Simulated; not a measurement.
```xyz
10
Lattice="0.0000 5.5431 5.5431 5.5431 0.0000 5.5431 5.5431 5.5431 0.0000" Properties=species:S:1:pos:R:3 pbc="T T T"
K      5.5431     5.5431     5.5431
Cs     8.3146     8.3146     8.3146
Cs     2.7715     2.7715     2.7715
Y      0.0000     0.0000     0.0000
Cl     2.6023     5.5431     5.5431
Cl     8.4838     5.5431     5.5431
Cl     5.5431     2.6023     5.5431
Cl     5.5431     8.4838     5.5431
Cl     5.5431     5.5431     2.6023
Cl     5.5431     5.5431     8.4838
```

The cell is a database entry relaxed within its symmetry; it need not be the phase found at ambient conditions.

Q: Is this relaxed cell dynamically stable according to harmonic phonons (finite displacements on a 2×2×2 mesh, PBEsol functional, plane-wave PAW, k mesh 4×4×4)? If not, where is the strongest instability?

A: No. The softest mode is 46i cm⁻¹ at q = (0.000, 0.000, 0.000) in fractions of the reciprocal vectors of this cell, and 8 of the 8 wave vectors of the mesh carry a mode beyond 15i cm⁻¹.
